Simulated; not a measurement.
# (Ga,Zn)(As,Se): GaZnAsSe

A 16-atom cell of (Ga,Zn)(As,Se) started in the zinc blende structure, site fractions Ga 0.500, Zn 0.500, As 0.500, Se 0.500, short-range order -0.33 among the nearest mixed sites (0 is random, a negative value favours unlike neighbours), space group P222_1 at the end, an ordered arrangement that its symmetry holds.

The mixing enthalpy is taken against the end members in the zinc blende type, relaxed in the same cell and mesh.

Methods: PBE (plane waves to 420 eV, PAW); HSE06 (plane waves to 420 eV, PAW). Geometries and values that name no level are of the first. Spin–orbit coupling is left out; PBE gaps are too small against experiment. Its k-point mesh 4×4×4, Fermi–Dirac width 0.01 eV. HSE06 ran on meshes of its own (3×3×3); its edges and gaps are taken over the mesh and over extra points off it, mostly where PBE has its edges.

The volume per atom comes out as 23.82 Å³, the Se–Zn bonds (within 1.22 times the sum of covalent radii) is 2.537 Å on average, from 2.537 to 2.537 (8) and the As–Zn bonds (within 1.22 times the sum of covalent radii) is 2.435 Å on average, from 2.435 to 2.435 (8). The As–Ga bonds (within 1.22 times the sum of covalent radii) is 2.452 Å on average, from 2.452 to 2.452 (8). The Ga–Se bonds (within 1.22 times the sum of covalent radii) is 2.552 Å on average, from 2.552 to 2.552 (8) and the mixing enthalpy per site of the first mixed sublattice is 131 meV. The departure of the mean lattice parameter from Vegard's line comes out as +0.3 %. The PBE gap over the mesh and listed points off it comes out as 0.29 eV. The HSE06 gap (3×3×3 mesh) is 1.16 eV and the gap bowing from this cell (PBE) is 1.5 eV. The gap bowing from this cell (HSE06) is 1.9 eV.

```xyz
16
Lattice="0.0000 5.6999 5.7687 5.7967 0.0000 5.7687 5.7967 5.6999 0.0000" Properties=species:S:1:pos:R:3 pbc="T T T"
Zn     0.0000    -0.0484     0.0000
Ga     2.8983     2.9797     0.0000
Ga     2.8983    -0.1297     2.8843
Zn     5.7967     2.8983     2.8843
Zn     0.0000     2.8983     2.8843
Ga     2.8983     5.5701     2.8843
Ga     2.8983     2.9797     5.7687
Zn     5.7967     5.6515     5.7687
Se     1.4793     1.4250     1.4422
As     4.3993     4.2749     1.4422
Se     4.3174     1.4250     4.3265
As     7.1941     4.2749     4.3265
As     1.3974     4.2749     4.3265
Se     4.3174     7.1248     4.3265
As     4.3993     4.2749     7.2109
Se     7.2759     7.1248     7.2109
```
